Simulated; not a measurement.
```xyz
36
Lattice="4.2391 0.0000 0.0000 -2.1195 3.6712 0.0000 0.0000 0.0000 61.4395" Properties=species:S:1:pos:R:3 pbc="T T T"
Be     0.0000     0.0000    -0.3292
Te     0.0000     0.0000     2.1101
Be     0.0000     2.4474     2.8505
Te     0.0000     2.4474     5.3048
Be     2.1195     1.2237     6.0545
Te     2.1195     1.2237     8.5085
Be     0.0000     0.0000     9.2536
Te     0.0000     0.0000    11.7035
Mg     0.0000     2.4474    12.8946
Se     0.0000     2.4474    15.4824
Mg     2.1195     1.2237    16.3536
Se     2.1195     1.2237    18.9438
Mg     0.0000     0.0000    19.8169
Se     0.0000     0.0000    22.4070
Mg     0.0000     2.4474    23.2797
Se     0.0000     2.4474    25.8699
Mg     2.1195     1.2237    26.7426
Se     2.1195     1.2237    29.3327
Mg     0.0000     0.0000    30.2053
Se     0.0000     0.0000    32.7955
Mg     0.0000     2.4474    33.6680
Se     0.0000     2.4474    36.2583
Mg     2.1195     1.2237    37.1307
Se     2.1195     1.2237    39.7209
Mg     0.0000     0.0000    40.5933
Se     0.0000     0.0000    43.1835
Mg     0.0000     2.4474    44.0558
Se     0.0000     2.4474    46.6458
Mg     2.1195     1.2237    47.5182
Se     2.1195     1.2237    50.1082
Mg     0.0000     0.0000    50.9806
Se     0.0000     0.0000    53.5708
Mg     0.0000     2.4474    54.4434
Se     0.0000     2.4474    57.0344
Mg     2.1195     1.2237    57.9056
Se     2.1195     1.2237    60.5128
```

Values marked by level come from PBE (plane waves to 420 eV, PAW); HSE06 (plane waves to 420 eV, PAW). Geometries and values that name no level are of the first. Scalar-relativistic, without spin–orbit coupling; with elements this heavy it can move edges by tenths of an eV. Its k-point mesh 9×9×1, Fermi–Dirac width 0.01 eV. HSE06 ran on meshes of its own (6×6×2); its edges and gaps are taken over the mesh and over extra points off it, mostly where PBE has its edges.

### Question
This cell holds two materials in layers. Name them, and give its gap and band alignment.

### Answer
A (111) superlattice of 4 double layers of BeTe and 14 of MgSe (both in the zinc blende type), in-plane lattice that of MgSe; the cell holds Be4Te4Mg14Se14 (MgSe held in this type, which need not be the stable form). Offsets are the edge of MgSe less that of BeTe.
- strain of bulk BeTe held on this lattice, in plane and along the normal: +5.85 %, then -2.07 %
- PBE gap of the superlattice over the mesh and listed points off it: 1.42 eV
- slope of the mean potential energy in BeTe: -2.2 MV/cm × e
- slope of the mean potential energy in MgSe: +1.5 MV/cm × e
- valence offset, MgSe less BeTe (PBE): -1.39 eV
- valence offset, MgSe less BeTe (HSE06 edges on the PBE line-up): -1.59 eV
- conduction offset, MgSe less BeTe (HSE06 edges on the PBE line-up): -0.61 eV
- alignment (HSE06 edges on the PBE line-up): type II (staggered)
